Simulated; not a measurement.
Cell and atoms of amorphous Si24O48C:

```
CELL_PARAMETERS angstrom
     10.11620    -0.16797    -0.18324
     -0.16797    10.45712    -0.11568
     -0.18324    -0.11568    10.38182
ATOMIC_POSITIONS crystal
  Si 0.55384 0.03432 0.54039
  Si 0.31564 0.87727 0.22707
  Si 0.45928 0.30813 0.56943
  Si 0.71345 0.56106 0.18471
  Si 0.24084 0.23830 0.75400
  Si 0.58492 0.56001 0.66355
  Si 0.83001 0.03025 0.65437
  Si 0.09341 0.54591 0.41068
  Si 0.99866 0.00993 0.42709
  Si 0.93225 0.75152 0.28298
  Si 0.92906 0.29098 0.76615
  Si 0.55616 0.82662 0.09517
  Si 0.55181 0.65123 0.93151
  Si 0.20210 0.39566 0.16231
  Si 0.04936 0.87821 0.04993
  Si 0.49350 0.35380 0.27259
  Si 0.28804 0.63971 0.63982
  Si 0.53769 0.06046 0.24848
  Si 0.26868 0.89838 0.51796
  Si 0.28440 0.49697 0.90748
  Si 0.81795 0.32694 0.03325
  Si 0.87346 0.54391 0.61606
  Si 0.90596 0.78456 0.80595
  Si 0.01169 0.15272 0.15792
  O  0.63437 0.60378 0.81294
  O  0.45163 0.63983 0.62626
  O  0.55857 0.21503 0.23407
  O  0.91205 0.91253 0.70958
  O  0.13445 0.44700 0.29472
  O  0.55213 0.18572 0.57146
  O  0.29956 0.35098 0.85980
  O  0.94255 0.79762 0.13543
  O  0.89653 0.07879 0.52063
  O  0.67517 0.97955 0.62717
  O  0.40724 0.97234 0.56399
  O  0.92237 0.87547 0.37838
  O  0.86239 0.40728 0.68802
  O  0.01634 0.03119 0.05664
  O  0.86978 0.22594 0.13977
  O  0.92148 0.33354 0.91924
  O  0.94450 0.66046 0.70291
  O  0.43462 0.78262 0.18244
  O  0.79682 0.65723 0.28373
  O  0.19215 0.49278 0.03728
  O  0.83818 0.15906 0.74753
  O  0.30965 0.27867 0.61349
  O  0.52289 0.80581 0.94042
  O  0.53709 0.41148 0.66664
  O  0.24578 0.58599 0.78172
  O  0.60000 0.47301 0.24736
  O  0.66268 0.29193 0.97572
  O  0.02658 0.10117 0.30464
  O  0.37927 0.02435 0.22442
  O  0.95674 0.51213 0.48543
  O  0.61757 0.96490 0.14453
  O  0.45721 0.36219 0.42271
  O  0.36030 0.37444 0.18636
  O  0.28585 0.83682 0.37266
  O  0.19460 0.86123 0.12286
  O  0.52264 0.13596 0.88574
  O  0.24344 0.78709 0.62253
  O  0.08089 0.27315 0.72723
  O  0.71672 0.58049 0.57860
  O  0.13031 0.25623 0.12862
  O  0.63938 0.67197 0.08264
  O  0.42913 0.55812 0.96196
  O  0.06124 0.67580 0.33206
  O  0.21628 0.55871 0.51776
  O  0.80405 0.47187 0.09654
  O  0.14030 0.98849 0.50492
  O  0.58912 0.01271 0.38817
  O  0.04360 0.81856 0.90476
  C  0.62583 0.17039 0.93673
```

Methods: PBE, scalar-relativistic without spin-orbit coupling; r2SCAN, scalar-relativistic without spin-orbit coupling. Neutral PBE cell, which sets geometry, pressure and energy: sampling: a 2×2×2 Γ-centred mesh; Fermi-Dirac width 0.02 eV; no spin polarisation.

The cell was made by melting and quenching with the CHGNet potential and then relaxed with DFT. O atoms were pushed apart under 1.9 Å during the dynamics, to hinder bonds among them. The hot cell started wider than the set density and was brought back towards it in steps. It is the lowest in DFT energy of 2 quenches. It is a model cell: composition and starting density were chosen by hand, and all elements were melted together. No dispersion term was used. Its density started from a set value of 2.20 and ended at 2.20 g/cm³. The simulated quench (nominally 480 K/ps over its main leg) is rapid and tends to freeze in more defects than a deposited or slowly cooled glass has. A cell of this size samples the disorder only roughly. The volume was held where the preparation left it and the shape relaxed. Cycles of charging lowered its energy after that relaxation.

Task: Give the pressure, the energy against reference phases and the spacing of the highest filled and lowest empty levels.

Result: 
- Pressure on a 2×2×2 Γ-centred mesh: -1.39 GPa
- Largest force and stress component on that mesh (the relaxation ran on the zone centre alone): 0.12 eV/Å and 1.7 GPa
- Energy relative to alpha cristobalite + graphite (lowest mix at this level among the phases computed, not always the ambient ones): 0.219 eV/atom
- Gap between localised states on a 2×2×2 Γ-centred mesh (PBE): 0.05 eV
- Gap between localised states at the zone centre (PBE): within the smearing (under twice its width)
- Level spacing at the Fermi energy at the zone centre (r2SCAN, a state with unpaired spins): 0.30 eV
- Distance between the nearest levels spread over more than a fifth of the atoms or a third of the atoms of their main element (six at least) (PBE, zone centre): 5.08 eV

At PBE the levels at both edges of the gap are localised (band-tail or defect states), and the nearest spread-out levels lie 5.1 eV apart at the zone centre. So small a spacing is near the smearing width and the bands' dispersion over the mesh, so it is a value of this cell and mesh.

Neighbours within Si-Si 2.60 Å, Si-O 1.98 Å, Si-C 2.19 Å, O-O 1.58 Å, O-C 1.70 Å, C-C 1.78 Å count as bonded. Two cations that share two anions don't count as bonded, nor two that share one unless they lie closer than Si-Si 2.38 Å, Si-C 2.00 Å, C-C 1.63 Å.

Ahead of the cycles of charging, a PBE run started with 1 μB on atoms that lack a bond or may hold spare charge lost its moments; other starts weren't tried. On the final geometry PBE was run only without spin, whereas r2SCAN gives unpaired spins there. The PBE gap, energy and pressure are thus those of a spin-paired state, which may not be the lowest.
